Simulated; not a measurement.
## cubic LaAlO3 (0 0 1) on silicon (0 0 1) (film strained to the substrate, started from cuts of the bulks and a machine-learned relaxation; metallic at this level, with no gap by band count; slabs Si12 and La3Al3O9, both stoichiometric)

A periodic stack without vacuum, cubic LaAlO3 (0 0 1) on silicon (0 0 1) (film strained to the substrate, started from cuts of the bulks and a machine-learned relaxation; metallic at this level, with no gap by band count; slabs Si12 and La3Al3O9, both stoichiometric): substrate slab Si12, film La3Al3O9, surface cells [[1, 0], [1, 1]] and [[0, 1], [-1, 0]], film strained by +1.5 and +1.5 %, outermost planes Si/Si and AlO₂/LaO as cut.

The start was prepared with a machine-learned potential, and the result is one local minimum, with the in-plane cell held and forces under 0.04 eV/Å; the film can end far from its bulk form.

Level used for the geometry and all values: PBE (plane waves to 420 eV, PAW). No spin–orbit coupling; PBE gaps are too small against experiment. Its k-point mesh 6×6×1, Fermi–Dirac width 0.05 eV.

| Item | Result |
|---|---|
| interface area | 15.0 Å² |
| period | 28.90 Å |
| heights between the nearest atoms of the two slabs at the two interfaces | 1.66 and 2.80 Å |
| La–Si contacts across the interfaces within 1.22 times the sum of covalent radii | 2, mean 3.41 Å |
| Al–Si contacts across the interfaces within 1.22 times the sum of covalent radii | 2, mean 2.83 Å |
| O–Si contacts across the interfaces within 1.22 times the sum of covalent radii | 1, mean 1.78 Å |
| PBE gap of the stack on the mesh, by band count | none or nearly none, so that the stack is metallic at this level |
| two interfaces | unlike |
| Fermi level over the substrate's valence edge (PBE; one value for the slab, though the edge shifts across it with the slope given below) | -0.05 eV |
| spin-polarised check at this geometry | falls back to no moment |
| slope of the mean potential energy in the substrate | -5.3 MV/cm × e |
| band offsets | not given, since the film is too thin to average or its bulk reference is missing |
| levels of the stack inside the substrate's PBE gap at the listed points (of the film's bands or of the interfaces) | 1 |

```yaml
crystal:
  lattice:
    - [3.86782, 0.00048, -0.04118]
    - [0.00000, 3.86787, 0.02408]
    - [0.33796, 2.11832, 28.91414]
  atoms:
    - { symbol: Si, position: [0.81270, 0.88928, 0.09731] }
    - { symbol: Si, position: [0.31302, 0.93203, 0.05065] }
    - { symbol: Si, position: [0.31299, 0.33268, 0.19210] }
    - { symbol: Si, position: [0.81326, 0.36144, 0.14495] }
    - { symbol: Si, position: [0.81319, 0.77619, 0.28661] }
    - { symbol: Si, position: [0.31343, 0.80466, 0.23930] }
    - { symbol: Si, position: [0.31300, 0.22196, 0.38108] }
    - { symbol: Si, position: [0.81322, 0.24821, 0.33385] }
    - { symbol: Si, position: [0.81260, 0.65365, 0.47563] }
    - { symbol: Si, position: [0.31279, 0.69419, 0.42836] }
    - { symbol: Si, position: [0.31240, 0.32098, 0.56150] }
    - { symbol: Si, position: [0.81261, 0.12344, 0.52393] }
    - { symbol: La, position: [0.31178, 0.53831, 0.69143] }
    - { symbol: Al, position: [0.81215, 0.07315, 0.62722] }
    - { symbol: O, position: [0.31217, 0.12042, 0.61883] }
    - { symbol: O, position: [0.81199, 0.58552, 0.62917] }
    - { symbol: O, position: [0.81202, 0.04447, 0.68996] }
    - { symbol: La, position: [0.31119, 0.46551, 0.82280] }
    - { symbol: Al, position: [0.81155, 0.00379, 0.75606] }
    - { symbol: O, position: [0.31157, 0.00685, 0.75353] }
    - { symbol: O, position: [0.81155, 0.50478, 0.75506] }
    - { symbol: O, position: [0.81133, 0.96473, 0.82045] }
    - { symbol: La, position: [0.31046, 0.47091, 0.95366] }
    - { symbol: Al, position: [0.81091, 0.93413, 0.88658] }
    - { symbol: O, position: [0.31095, 0.93009, 0.88480] }
    - { symbol: O, position: [0.81089, 0.42621, 0.88506] }
    - { symbol: O, position: [0.81071, 0.85168, 0.95153] }
```
